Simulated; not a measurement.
The parent structure is SrTe in the rock salt structure (space group Fm-3m, No. 225; a = 6.6067 Å). Axes: x, y, z lie along the cube axes.

The values are results of Kohn–Sham DFT with the PBEsol functional, run with PAW and 420 eV plane waves, scalar-relativistic without spin-orbit coupling, not measurements.

Perturbation: an isotropic linear strain of −1.50 %, atoms relaxed at fixed cell.

Question: Predict the stress tensor and what it implies for the stiffness.

Answer: Stress of the strained cell less that of the base (GPa, compression positive):
```
   1.78    0.00    0.00
   0.00    1.78    0.00
   0.00    0.00    1.78
```

Then B = −ΔP/(ΔV/V₀) with ΔV/V₀ = -0.0443 gives secant stiffness values (nonlinear terms included at this strain): B ≈ 40 GPa.

As a check, the harmonic strain energy −½ V₀ Δσ:ε is 9.0 meV/atom; the computed energy rise is 8.6 meV/atom.

Stability against distortions was not tested.
